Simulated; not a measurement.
Hypothetical CsCl type NbP: thickness series

Start from NbP in the CsCl type structure (space group Pm-3m, No. 221; a = 3.0792 Å; a hypothetical phase, not in the database extracts checked). Axes: x, y, z lie along the cube axes.

Free-standing slabs (2 atom(s) a layer) normal to [110] with 15 Å of vacuum; in-plane cell held at bulk. Symmetry keeps the single layer flat, with its atoms at their bulk spacing.

Level of theory: plane-wave PAW DFT at the PBEsol level (unnamed code 420 eV), scalar-relativistic without spin-orbit coupling.

Notes on the quantities. excess energy per area of both faces: slab less bulk energy over the cell's area: twice a surface energy; uncertain by up to 0.2 J/m²; layer's space group: with vacuum.

```csv
case,excess energy per area of both faces,shortest interatomic distance,thickness between the outermost nuclei,layer's space group
base,–,5.039 bohr,–,–
1 layer,–,5.039 bohr,–,Pmmm (No. 47)
2 layers,2.24 J/m²,4.752 bohr,2.23 Å,Pmma (No. 51)
3 layers,3.1 J/m²,4.788 bohr,4.43 Å,Pmmm (No. 47)
4 layers,?,?,6.59 Å,Pmma (No. 51)
5 layers,2.9 J/m²,4.775 bohr,8.76 Å,Pmmm (No. 47)
6 layers,2.8 J/m²,4.761 bohr,10.97 Å,Pmma (No. 51)
7 layers,2.9 J/m²,4.770 bohr,13.13 Å,Pmmm (No. 47)
```

Question: Fill in the withheld entries from the trend.

Answer: 
- 4 layers, excess energy per area of both faces: 2.7 J/m²
- 4 layers, shortest interatomic distance: 4.738 bohr

Slab and bulk use different k-meshes, which limits the precision of the excess energy. No phonon test of stability was made. The final runs are not spin-polarised.
